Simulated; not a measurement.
A calculation on MoSi2 (P6₂22, No. 180, 9 atoms in the cell; start mp-8938; a measured phase of this formula has another space group) returned lattice constant a 4.613 Å, lattice parameter c 6.609 Å, cohesive energy 5.61 eV/atom.

**Question.** Which level of theory produced these numbers?
A) LDA
B) r²SCAN+rVV10
C) PBE-D3(BJ)
D) PBE

**Answer.** D, PBE

The others give: r²SCAN+rVV10 4.577 Å, 6.570 Å, 5.68 eV/atom; PBE-D3(BJ) 4.558 Å, 6.545 Å, 6.19 eV/atom; LDA 4.551 Å, 6.532 Å, 6.79 eV/atom.

Unless a cell is named, each level is at its own relaxed cell (LDA 13.02, PBE 13.53, PBE-D3(BJ) 13.09, r²SCAN+rVV10 13.24 Å³/atom).

Caveats: the relaxation could not lower the start's symmetry, so the cell can be a saddle point above a distorted one (r²SCAN+rVV10, PBE-D3(BJ), LDA, PBE). The program's density-functional and Hartree–Fock values are scalar-relativistic unless marked +SOC, with PAW data made under PBE.

A start named mp-… is a Materials Project structure, which need not be a measured phase.
